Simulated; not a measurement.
GaN under load (space group P6_3mc), the program with PBEsol with spin-orbit coupling, rigid bands. Condition of this run: biaxial stress xx = yy = 1 GPa (compression positive) (the target of the relaxation). Band gap 1.88 eV, N_c = 1.87e18 cm⁻³ and N_v = 8.41e19 cm⁻³ at 300 K, conductivity masses along z (a = (3.18, 0.00, 0.00) Å; b = (-1.59, 2.75, 0.00) Å; c = (0.00, 0.00, 5.19) Å) of 0.168 mₑ (electrons) and 1.88 mₑ (holes). Take k_BT = 0.02585 eV.

Q: Find the intrinsic carrier density and the intrinsic Fermi level.

A: n_i = √(N_c N_v) exp(−E_g/2k_BT) = 1.25e19 × exp(−36.36) = 2.0e3 cm⁻³. The level lies (k_BT/2) ln(N_v/N_c) = 49 meV from mid-gap (positive towards the conduction band). Each 0.1 eV added to the gap lowers n_i by a factor of 6.9.

Q: What built-in voltage has an abrupt junction with N_A = 1e16 and N_D = 1e17 cm⁻³, all dopants ionised?

A: V_bi = E_g/e − (k_BT/e) ln(N_c N_v/(N_A N_D)) = 1.88 − 0.02585 × 11.97 = 1.57 V, for the computed gap.

Q: What thermal injection velocity √(2k_BT/πm) limits a ballistic channel along the direction named?

A: 1.31e7 cm/s for electrons and 3.92e6 cm/s for holes, a ratio of √(m_h/m_e) = 3.35, for dilute carriers.

Rigid bands with the computed gap; masses take one relaxation time for all states. PBEsol strongly underestimates the gap of GaN, so the real n_i is lower by many orders of magnitude and the real built-in voltage is higher.
